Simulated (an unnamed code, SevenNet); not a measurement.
## AlB2-type AlB2: formation enthalpy by level of theory

No measured value is used here.

| level (code) | value (eV/atom) |
|---|---|
| SevenNet-0 | -0.072 |
| LDA (unnamed code) | -0.075 |
| PBE (unnamed code) | -0.044 |
| PBE-D3(BJ) (unnamed code) | -0.093 |
| PBE-D4 (unnamed code) | -0.108 |
| rVV10 (unnamed code) | 0.019 |
| r²SCAN (unnamed code) | -0.045 |
| HSE06 (unnamed code) | -0.054 |
| PBE0 (unnamed code) | -0.052 |

All values are static-lattice energies at 0 K, without zero-point or thermal terms, against fcc Al and alpha-B (thermochemical tables take beta-B). HSE06, PBE0: exact exchange on metals is sensitive to the k mesh and can open a false gap. HSE06, PBE0: the run warned that the count of filled bands differs between k points. Values are at the level's own relaxed cells, with two exceptions: HSE06 relaxed AlB2 but took Al and B at fixed cells, and PBE0 took AlB2 at the r²SCAN cell and the elements at fixed cells. The unnamed code's density-functional and Hartree–Fock values are scalar-relativistic unless marked +SOC, with PAW data made under PBE.

Machine-learned potentials (SevenNet-0) are trained on DFT data: a solid inside that data is no test of them.

The unnamed code is a first-principles code.
